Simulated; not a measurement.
Reference: AlP (F-43m), r2SCAN with spin-orbit coupling, rigid bands (plane waves, PAW); axes and stresses refer to this cell.

```xyz
2
Lattice="0.0000 2.7393 2.7393 2.7393 0.0000 2.7393 2.7393 2.7393 0.0000" Properties=species:S:1:pos:R:3 pbc="T T T"
Al     0.0000     0.0000     0.0000
P      4.1090     4.1090     4.1090
```

- band gap: 1.91 eV
- Seebeck coefficient, n-type 1e19 cm⁻³: -264 μV/K
- hole conductivity mass: 0.69 mₑ

Change: hydrostatic pressure 2 GPa. What happens to band gap, Seebeck coefficient, n-type 1e19 cm⁻³, hole conductivity mass?

band gap moves little, to 1.87 eV; Seebeck coefficient, n-type 1e19 cm⁻³ moves little, to -262 μV/K; hole conductivity mass moves little, to 0.68 mₑ.

Change: uniaxial stress along [111] of 2 GPa (compression positive). What happens to band gap, Seebeck coefficient, n-type 1e19 cm⁻³, hole conductivity mass?

band gap drops to 1.82 eV; Seebeck coefficient, n-type 1e19 cm⁻³ moves little, to -264 μV/K; hole conductivity mass shrinks to 0.53 mₑ.

Masses are for dilute carriers at 300 K, harmonic means over directions unless an axis is named. Seebeck coefficients are for the stated density at 300 K, with one relaxation time for all states and whether or not that doping can be reached. Stresses and pressures are the targets of the relaxation.  The structure type is held under load, also where the real crystal would transform.
